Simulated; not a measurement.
Model: C(111) 1x1 surface, 12 top atoms, 3 bilayers, bottom bilayer H-capped and fixed, every top atom capped by H; cell 7.5 x 8.7 Å; about 5 Å thick over the host's atoms, 36 atoms held. Method: PBE-D3(BJ) (plane waves to 420 eV, PAW). k mesh 2 x 1 x 1. The slab states were run without spin polarisation. No Hubbard U. Slab thickness, cell and mesh are as stated and are not converged limits. Energies are static: no zero-point or thermal part. Each state was relaxed from one prepared geometry.

End state of this step: DMZ exchanges a ligand with a surface C-H group and alkane forms. Atoms near the product:

```
atom     x (Å)   y (Å)   z (Å)
------  ------  ------  ------
H(14)    7.545  -0.003   7.818
H(15)    8.799   2.167   7.819
C(16)    7.545   4.355   6.706
H(30)    7.537   4.355   7.816
H(47)    3.777   2.167   7.819
H(62)    6.302   4.425  10.109
C(65)    6.288   2.175   6.710
H(78)    5.030  -0.003   7.818
H(79)    6.288   2.173   7.817
C(80)    5.031   4.355   6.706
H(94)    5.039   4.355   7.816
H(95)    6.288   6.530   7.817
Zn(a0)  10.064   4.358   8.730
C(a1)    6.300   3.421  10.548
H(a2)    6.307   3.501  11.640
H(a3)    5.400   2.886  10.226
H(a4)    7.193   2.879  10.216
C(a5)   10.072   4.370  10.669
H(a6)    9.178   4.874  11.062
H(a7)   10.085   3.346  11.070
H(a8)   10.959   4.893  11.053
```

Question: What energy does it take to move CH4 into the gas, one a cell, with the surface relaxed behind it, and what are its closest contacts before it leaves?

Answer: 0.19 eV. Its closest contacts to the rest of the cell: H(62)...H(30) 2.61 Å, H(62)...H(94) 2.62 Å, H(a4)...H(79) 2.66 Å.

Here DMZ is dimethylzinc.
